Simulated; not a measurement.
zinc blende HgS, (001) cell, strained to ZnSe (HgS held in this type, which need not be the stable form; held in plane at the lattice of ZnSe): strain -4.32 and -4.32 % in plane, +6.12 % along the normal after relaxing.

```
CELL_PARAMETERS angstrom
      4.05397     0.00000     0.00000
      0.00000     4.05397     0.00000
      0.00000     0.00000     6.35826
ATOMIC_POSITIONS crystal
  Hg 0.00000 0.00000 0.00000
  S  0.50000 0.00000 0.25000
  Hg 0.50000 0.50000 0.50000
  S  0.00000 0.50000 0.75000
```

Levels used, each named beside its values: PBE (plane waves to 420 eV, PAW); PBE with spin-orbit coupling (plane waves to 420 eV, PAW); HSE06 (plane waves to 420 eV, PAW). Geometries and values that name no level are of the first. Values not marked SOC have no spin–orbit coupling. Its k-point mesh 8×8×5, Fermi–Dirac width 0.01 eV. HSE06 ran on meshes of its own (5×5×3); its edges and gaps are taken over the mesh and over extra points off it, mostly where PBE has its edges.

All levels ran on one geometry.

| level | mesh | gap (eV) | valence edge over the mean potential (eV) | conduction edge (eV) |
|---|---|---|---|---|
| PBE | 8×8×5 | under 0.05 | – | – |
| HSE06 | 5×5×3 | … | … | … |
| PBE+SOC | 8×8×5 | under 0.05 | – | – |

**Question.** Fill in the missing entries.

**Answer.** 
- HSE06, gap (eV): 0.23
- HSE06, valence edge over the mean potential (eV): 1.80
- HSE06, conduction edge (eV): 2.03
